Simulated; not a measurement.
Consider the following.

```
CELL_PARAMETERS angstrom
     -0.13504     2.97013     2.97013
      2.97013    -0.13504     2.97013
      2.97013     2.97013    -0.13504
ATOMIC_POSITIONS crystal
  Pb 0.00000 0.00000 0.00000
  Se 0.50000 0.50000 0.50000
```

Method: PBEsol with spin-orbit coupling, rigid bands (plane waves, PAW). Condition of this run: uniaxial stress along [111] of 2 GPa (compression positive) (the target of the relaxation). Cell: cell and atoms relaxed with PBEsol, then loaded as said.

Is this a good metal at this level?

No. No gap shows, but unloaded PbSe is in reality a narrow-gap semiconductor, and semilocal functionals with spin-orbit coupling make its gap too small, so the missing gap may come from the functional, from the load, which splits the L valleys, or from both. This run alone can't tell them apart. On a 12×12×12 k-mesh, which is coarse for such small pockets, N(E_F) = 0.068 states/eV a cell at 300 K and the Drude plasma energy along each Cartesian axis is 0.54 eV, far under that of a simple or noble metal.
